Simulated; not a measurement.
## A computed series for RbCl: response to strain

Consider RbCl in the rock salt structure (space group Fm-3m, No. 225; a = 6.6138 Å). Axes: x, y, z lie along the cube axes.

Strains are applied to the cell and any free atomic positions relax; under biaxial strain the out-of-plane vector relaxes too; under stress the whole cell relaxes.

All numbers come from Kohn–Sham DFT with the r2SCAN functional, run with PAW and 500 eV plane waves, no SOC.

Candidates:
(a) isotropic strain −5.71 %
(b) uniaxial stress, 2 GPa tension along z
(c) biaxial strain −2.12 %, plane normal [111], relaxed out of plane

Before the change:

The band gap comes out as 5.55 eV.

Problem. Order them by band gap, highest first.

Solution. (a) isotropic strain −5.71 % (6.18 eV), (c) biaxial strain −2.12 %, plane normal [111], relaxed out of plane (5.58 eV), (b) uniaxial stress, 2 GPa tension along z (5.23 eV)

Beyond what the load breaks, stability against distortions was not tested.
